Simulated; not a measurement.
Si interstitial in monoclinic HfO2 (the name describes the start): one set of geometries, relaxed with PBE, evaluated (PAW, plane waves to 420 eV, 500 eV under r2SCAN) with PBE, r2SCAN.

Cell and caveats: 96-site cell; 2×2×2 shifted k-points; start: void with 3O nearest, no. 1; charged states image-corrected; no spin–orbit coupling; corrections reach 1.2 eV, so highly charged states may be off by several tenths; relaxed from one start, so a lower configuration may exist; flagged in the runs: a host whose relaxation on this sampling wasn't shown to rest, a strain field that reaches the edge of the cell. Charges +3 and +1 leave one electron unpaired, yet no atom holds more than 0.09 μB: the spin is spread over many atoms, so both levels may involve band-like states, for which the image correction is unsure, rather than states localised on the defect.

```tsv
quantity	PBE	r2SCAN
host gap (eV)	4.04	4.54
ε(+3/+2) above the VBM (eV)	1.63	2.08
ε(+2/+1) above the VBM (eV)	3.57	3.97
largest moment on one atom at charge +3 (μB)	0.09	0.09
largest moment on one atom at charge +1 (μB)	0.07	0.07
```

PBE narrows the gap by 0.50 eV against r2SCAN, the highest level run, and puts the levels shown 0.43 eV lower above the valence-band maximum on average (from the rounded values).

The program is a code for electronic structure.
